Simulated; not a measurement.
Mg2Ge: strain along the normal

Mg2Ge (antifluorite, Fm-3m, 21.483 Å³/atom at rest) under an equal strain ε in the (001) plane with the normal axis free, as in a coherent film. PBEsol in a plane-wave DFT program (PAW, default set), 420 eV, 13×13×13 Γ-centred mesh, Fermi-Dirac smearing 0.05 eV; ions are relaxed within the symmetry of each cell.

Here s stands for strain and y for normal strain.

| strain (%) | normal strain (%) |
|---|---|
| -3.00 | ? |
| -1.50 | 0.62 |
| -1.00 | 0.41 |
| -0.50 | 0.20 |
| 0.00 | 0.00 |
| 0.50 | -0.20 |
| 1.00 | -0.39 |
| 1.50 | -0.59 |

The 7 complete rows are fitted with a straight line, y against s. Means: s 0, y 0.007. About the means, the sum of products is -2.8150 and the sum of squares of s is 7.0000; the slope is their ratio. Least squares gives y = 0.007 - 0.4021·s. Residuals (row less fit): 0.010, 0.001, -0.008, -0.007, -0.006, 0.005, 0.006; standard error 0.008 (degrees of freedom: 5). The slope, -0.40, is the elastic response of the normal axis, −2C12/C11 for this plane.

Problem. What does the fit predict for y at s = -3.00, and how far is the calculated value from it?

Solution. y = 0.007 - 0.4021 × (-3.0) = 1.213%. The calculation gives 1.29%, 0.077% above the prediction (4.1 % of the range of y once this row is filled in). The row lies outside the fitted rows, so this is an extrapolation. From the scatter of the fitted rows alone, a prediction at this place has a standard error of 0.012%, so the miss is 6.4 times that.

One order more, fitted to all 13 runs of the series, follows each within 0.01, so the miss is the next term of a smooth law. This level leaves no gap over 0.05 eV at strain -3.00, -1.50, -1.00, 1.00, 1.50, where the mesh may be coarse. Rows are the converged runs of the series near zero and its far end; series whose fitted rows scatter by over a few per cent of the range, as at a crossing or softening among them, aren't shown in this form. Most that stay on the fit to the last digits aren't either.
